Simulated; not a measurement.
**Cs₃Bi (space group Fm-3m, No. 225; a model cell, its experimental status unchecked)**

```cif
data_BiCs3
_chemical_formula_sum 'Bi1 Cs3'
_space_group_name_H-M_alt 'P 1'
_space_group_IT_number 1
_cell_length_a 6.72531
_cell_length_b 6.72531
_cell_length_c 6.72531
_cell_angle_alpha 60.000
_cell_angle_beta 60.000
_cell_angle_gamma 60.000
loop_
_space_group_symop_operation_xyz
  'x, y, z'
loop_
_atom_site_label
_atom_site_type_symbol
_atom_site_fract_x
_atom_site_fract_y
_atom_site_fract_z
_atom_site_occupancy
Bi1 Bi 0.00000 0.00000 0.00000 1
Cs1 Cs 0.50000 0.50000 0.50000 1
Cs2 Cs 0.25000 0.25000 0.25000 1
Cs3 Cs 0.75000 0.75000 0.75000 1
```

All numbers come from plane-wave PAW DFT at the PBE level (unnamed code 420 eV), no SOC. Settings: 9×9×9 k-points, 0.05 eV Fermi–Dirac smearing.

```json
{
  "volume_per_atom": "53.77 Å³",
  "density": "4.69 g/cm³",
  "band_gap": "0.21 eV, indirect, X → Γ",
  "electron_mass": "0.10 mₑ",
  "Hole mass (degenerate bands, along [100])": "0.40, 0.88 mₑ",
  "Lowest conduction-band minima above the VBM": "Γ 0.21 eV; X along ⟨100⟩ 1.14 eV",
  "total_energy": "-7352.536 eV/atom (σ→0; compares only within this code and set-up)"
}
```

Spin-orbit coupling, missing from the scalar runs, can matter with Bi. Masses are band curvatures over ±0.01 Å⁻¹ around the edge. Stability against distortions was not tested.
